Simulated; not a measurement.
Adsorption energy and surface dipole of Br on the 1x1 (10-10) surface of wurtzite ZnO (cut with top plane O + Zn), one in a 2x1 cell, started at the site 'hollow O-O-Zn-Zn-Zn', worked from the runs' numbers; total energies count from the potentials' own zero.

Host crystal: wurtzite ZnO, with a band gap (PBE, scalar-relativistic without spin-orbit coupling).

Method: PBE (plane waves to 420 eV, PAW).

Set-up: 33 atoms, 9.4 Å thick at the start under the adsorbate (thin: gaps and levels are the slab's own); mesh 3x4x1; 0.01 eV smearing; dipole correction on; 16 atoms held, the rest relaxed; symmetry of the start imposed; spin-polarised, ending with about 0.7 μB a cell, a value that depends on the mesh; orders that need a larger cell were not tried, no spin-orbit, no U, no dispersion correction. The slab shows no gap over 0.04 eV on its mesh. At the end it is bonded to 2 Zn. In PBE it is, or lies within 0.03 eV of, the lowest of the starts that converged.

```json
[
 {"quantity": "slab with the adsorbate", "value": "-64969.103 eV"},
 {"quantity": "clean slab, same cell and mesh", "value": "-62185.886 eV"},
 {"quantity": "reference, ½ Br2(g)", "value": "-2783.051 eV"},
 {"quantity": "area of the cell", "value": "34.72 Å²"},
 {"quantity": "change of the step from the bottom to the top vacuum level", "value": "1.092 eV"}
]
```

What is the adsorption energy against this reference?

E(slab + adsorbate) − E(slab) − E(reference) = -0.17 eV, so in this state the adsorbate is more stable than in the reference, at a coverage of 2.88 a nm².

What dipole does adsorption add to the slab along the outward normal (Helmholtz relation, ε₀ = 0.005526 e/(V·Å))?

p = −ε₀·A·ΔV = -0.210 e·Å = -1.01 D; its negative end points to the vacuum, which raises the vacuum level.
